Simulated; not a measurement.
Here is the system:

```
Si
1.0
    0.00783     2.70105     2.70105
    2.70105     0.00783     2.70105
    2.70888     2.70888     0.00000
Si
2
Direct
  0.00039   0.00039   0.99961
  0.24961   0.24961   0.25039
```

No spin polarisation.

Level of theory: LDA (PAW; 420 eV plane waves; spin-orbit coupling left out). Γ-centred 11×11×11 mesh, Fermi–Dirac width 0.05 eV.

Problem. Estimate the gap character.

Solution. Indirect, Γ → Γ–X (roughly 80 % along; the lowest point of a coarsely sampled k-path, so the true minimum may lie somewhat off it).

Problem. Estimate the valence-band top at Γ (three highest levels, from the VBM).

Solution. 0.00, -0.03, -0.06 eV.

Problem. Predict the stress (xx, yy, zz, yz, xz, xy; compression positive).

Solution. (0.00, 0.00, -0.01, 0.00, 0.00, -0.44) GPa.

The cells carry an imposed strain or load. Stability against distortions was not tested. The cell was made from Si in the diamond structure (space group Fd-3m, No. 227) by this change: tensor shear ε_xy = +0.29 %.
